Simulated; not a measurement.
# How the band gap of SrTiO3 (tetragonal, I4/mcm, No. 140, within 0.1 Å of cubic Pm-3m, 10 atoms in the cell; start COD 2310687) moves with the method

No measured value is used here.

Task: Put these levels in order of the band gap that they give for SrTiO3 (tetragonal, I4/mcm, No. 140, within 0.1 Å of cubic Pm-3m, 10 atoms in the cell; start COD 2310687), smallest first: HSE06, PBE, PBE0, r²SCAN, r²SCAN0.

Result: PBE (1.91 eV), r²SCAN (2.29 eV), HSE06 (3.36 eV), PBE0 (4.11 eV), r²SCAN0 (4.42 eV)

Computed values are for a static lattice. Levels without +SOC have no spin–orbit coupling; where heavier elements are present it shifts gaps, mostly down, and can invert bands.  Values are at the measured cell. Cutoffs and k meshes differ between the levels. The program's density-functional and Hartree–Fock values are scalar-relativistic unless marked +SOC, with PAW data made under PBE.
